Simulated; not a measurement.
## MoTe2 under a change: one layer a cell, next layer not shifted, start P-6m2

Consider MoTe₂ in the 2H-MoS2 type structure (space group P6_3/mmc, No. 194; a = 3.542 Å, c = 14.182 Å; layered, stacked along the Cartesian z axis).

One thing is altered: the layers are restacked (one layer a cell, next layer not shifted, start P-6m2; a/√3 is a third of the long diagonal of a hexagonal layer's cell, and shifts in brackets are in units of the in-plane vectors) and relaxed. Te sits directly above Te of the next layer, and the symmetry P-6m2 keeps the layers from sliding off this stacking, so it need not be a local minimum.

The values are results of r2SCAN+rVV10 (plane waves to 500 eV, PAW, scalar-relativistic without spin-orbit coupling), not measurements. Γ-centred 11×11×5 mesh, Fermi–Dirac width 0.05 eV, for the changed cell.

| quantity | base | changed | shift |
|---|---|---|---|
| volume per atom | 25.68 Å³ | 28.28 Å³ | +2.60 Å³ |
| density | 7.57 g/cm³ | 6.87 g/cm³ | -0.70 g/cm³ |
| shortest interatomic distance | 2.721 Å | 2.720 Å | -0.001 Å |
| energy relative to the base (σ→0) | 0 meV/atom | +34 meV/atom | +34 meV/atom |
| band gap | 0.87 eV | 1.10 eV | +0.23 eV |
| gap character (in this cell's own zone, which can be folded) | – | indirect, H → K–Γ (40 % along) | – |

Final structure:

```xyz
3
Lattice="3.5372 0.0000 0.0000 -1.7686 3.0633 0.0000 0.0000 0.0000 7.8312" Properties=species:S:1:pos:R:3 pbc="T T T"
Te     0.0000     2.0422     2.1196
Mo     1.7686     1.0211     3.9156
Te     0.0000     2.0422     5.7117
```

Cost of the whole job for the changed cell (relaxation, final SCF and bands): very roughly 5 core-minutes.

With Te present, leaving out spin-orbit coupling can change the band edges. No phonon test of stability was made. Labels are those of the standard path for the cell's own space group.

The program is a first-principles code.
